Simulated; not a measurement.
B_Mo in bcc Mo (start: the Mo site; 54-site cell, 4×4×4 shifted sampling), host crystal and elements as references (Δμ(Mo) = 0.00 eV, Δμ(B) = 0.00 eV; B taken from its element, since no compound that bounds it was computed at this level; only phases computed here count, gases as isolated molecules at 0 K). Method: PBE, PAW (plane waves to 420 eV). In charge state 0 (not spin-polarised), with B at the exact centre of the site (full cubic symmetry, eight Mo neighbours at 2.71 Å), the formation energy is 2.11 eV; an off-centre position, if lower, would reduce it. The crystal has 6.33 × 10^22 Mo sites per cm³.

Task: Estimate the equilibrium concentration at 1100 K in the dilute limit, leaving out vibrational entropy and degeneracy.

Result: kT = 0.0948 eV; c = N exp(−E_f / kT) = 6.33 × 10^22 × exp(−22.3) ≈ 1 × 10^13 cm^-3. An error of 0.2 eV in E_f moves this by a factor of 8.
